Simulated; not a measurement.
**Refining one setting for CsCu2Cl3 (Cmcm, 12 atoms in the cell)**

```
CELL_PARAMETERS angstrom
      4.92746    -6.18379     0.00000
      4.92746     6.18379     0.00000
      0.00000     0.00000     5.36555
ATOMIC_POSITIONS crystal
  Cs 0.68987 0.31013 0.75000
  Cs 0.31013 0.68987 0.25000
  Cu 0.83228 0.83228 0.00000
  Cu 0.16772 0.16772 0.00000
  Cu 0.16772 0.16772 0.50000
  Cu 0.83228 0.83228 0.50000
  Cl 0.10466 0.89534 0.75000
  Cl 0.89534 0.10466 0.25000
  Cl 0.59856 0.84152 0.75000
  Cl 0.40144 0.15848 0.25000
  Cl 0.84152 0.59856 0.25000
  Cl 0.15848 0.40144 0.75000
```

Method of the run: HSE06 (plane waves, PAW).

The starting cell comes from a database of computed structures (which also holds hypothetical and non-ambient phases and stackings), without a prior relaxation at this level. Its lattice was rescaled by a random factor within 2.5 % of one. The program's pressure includes its estimate of the finite-basis (Pulay) stress.

Held fixed: basis.ecutwfc = 420 eV; hamiltonian.xc = hse06; hamiltonian.pseudopotentials = {kind: paw}, with the files named one by one; scf.occupations.method = fixed.

ΔF is the free energy per atom less that of the last row (2 2 3).

| kpoints.mp_grid.grid | ΔF (meV/atom) | pressure (GPa) | largest force (eV/Å) | gap on the mesh (eV) | k-points | iterations |
|---|---|---|---|---|---|---|
| 1 1 1 | 64.6 | 0.63 | 0.405 | 3.647 | 1 | 19 |
| 1 1 2 | 47.8 | 0.80 | 0.282 | 3.603 | 2 | 20 |
| 2 2 2 | 0.20 | 0.13 | 0.109 | 3.583 | 6 | 19 |
| 2 2 3 | 0.00 | 0.13 | 0.108 | 3.582 | 6 | 19 |

Gap on the mesh within 0.05 eV of the last row: from kpoints.mp_grid.grid = 1 1 2 on; the one before it is off by 0.065 eV.

Gaps are taken between levels on the mesh.

Keys are those of the program.
